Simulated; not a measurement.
This concerns the formation energy of ZnCu2SnS4 (I-4) from the elements. Reaction: 4 S (Fddd) + Zn (hcp) + Sn (white tin) + 2 Cu (fcc) → ZnCu2SnS4 (I-4). A negative value means that the right-hand side lies lower. The value is per atom of the solid.

ZnCu2SnS4 (I-4), 8 atoms in the cell; spin state with PBE: run without spin, k-point mesh 8×8×8 on the run's own vectors.
```
CELL_PARAMETERS angstrom
      5.39394     0.00000     0.00000
      0.00000     5.39394     0.00000
     -2.69697    -2.69697     5.39463
ATOMIC_POSITIONS crystal
  Zn 0.25000 0.75000 0.50000
  Cu 0.00000 0.00000 0.00000
  Cu 0.75000 0.25000 0.50000
  Sn 0.50000 0.50000 0.00000
  S  0.37053 0.36247 0.25948
  S  0.10299 0.62947 0.74052
  S  0.88894 0.89701 0.25948
  S  0.63753 0.11106 0.74052
```

S (Fddd), 32 atoms in the cell, k-point mesh 4×4×4 on the run's own vectors. Conventional cell: a = 10.3211 Å, b = 12.6924 Å, c = 24.3750 Å, α = 90.00°, β = 90.00°, γ = 90.00°.

Zn (hcp, P6₃/mmc), 2 atoms in the cell, k-point mesh 30×30×12 on the run's own vectors. Conventional cell: a = 2.618 Å, b = 2.618 Å, c = 4.803 Å, α = 90.00°, β = 90.00°, γ = 120.00°.

Sn (white tin, I4₁/amd), 2 atoms in the cell, k-point mesh 22×22×22 on the run's own vectors. Conventional cell: a = b = 5.863 Å, c = 3.168 Å, α = β = γ = 90.00°.

Cu (fcc, Fm-3m), 1 atom in the cell; spin state with PBE: run without spin, k-point mesh 28×28×28 on the run's own vectors. Conventional cell: a = b = c = 3.563 Å, α = β = γ = 90.00°.

Computed with an electronic-structure code (plane waves, PAW), the program's default PAW set, cutoff 500 eV. The structures are at rest with PBE+D3(BJ); other levels are single points on them. Neutral cells; Fermi-Dirac smearing of at most 0.10 eV in the solids, energies taken to zero width. The lattices are those relaxed with PBE+D3(BJ), so at other levels the solids can be strained, which adds to the spread. Larger cells are relaxed from a start prepared with the learned potential CHGNet, on a coarser mesh till forces fall under 0.03 eV/Å, which some starts already meet. A dispersion term (D3(BJ), or D4 for r2SCAN) was computed beside these levels and is taken off wherever the name lacks it. No zero-point or thermal terms. Cells are local rest points, mostly with their start's symmetry. The runs are scalar-relativistic, without spin-orbit coupling. No Hubbard U is applied.

### Question
What value does r2SCAN give?

### Answer
-0.59 eV/atom, for 4 S (Fddd) + Zn (hcp) + Sn (white tin) + 2 Cu (fcc) → ZnCu2SnS4 (I-4).

### Question
How does the value move with the functional?

### Answer
```csv
Functional,value (eV/atom),less r2SCAN
r2SCAN+D4,-0.59,0.00
```

The levels shown span only 0.00 eV/atom, too little to tell them apart.

The program is an electronic-structure code.
